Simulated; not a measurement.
Element substitutions in PbS

Consider PbS in the rock salt structure (space group Fm-3m, No. 225).

```cif
data_PbS
_chemical_formula_sum 'S1 Pb1'
_space_group_name_H-M_alt 'P 1'
_space_group_IT_number 1
_cell_length_a 4.24904
_cell_length_b 4.24904
_cell_length_c 4.24904
_cell_angle_alpha 60.000
_cell_angle_beta 60.000
_cell_angle_gamma 60.000
loop_
_space_group_symop_operation_xyz
  'x, y, z'
loop_
_atom_site_label
_atom_site_type_symbol
_atom_site_fract_x
_atom_site_fract_y
_atom_site_fract_z
_atom_site_occupancy
S1 S 0.00000 0.00000 0.00000 1
Pb1 Pb 0.50000 0.50000 0.50000 1
```

Each row replaces one element on all its sites; cell and atoms are relaxed.

Calculations: PBE/PAW, no spin-orbit coupling, earlier PAW set.

Candidates:
(a) Pb → Bi
(b) Pb → Se
(c) S → Pt

For the base:

- Volume per atom = 27.12 Å³

### Question
Order them by volume per atom, highest first.

### Answer
(a) Pb → Bi (26.37 Å³), (c) S → Pt (23.39 Å³), (b) Pb → Se (19.94 Å³)

Stability against distortions was not tested. As relaxed here, BiS and PtPb are hypothetical phases, not in the database extracts checked. For SeS in this form, whether it has been made was not checked. All final runs are without spin polarisation. An odd electron count without spin: BiS.
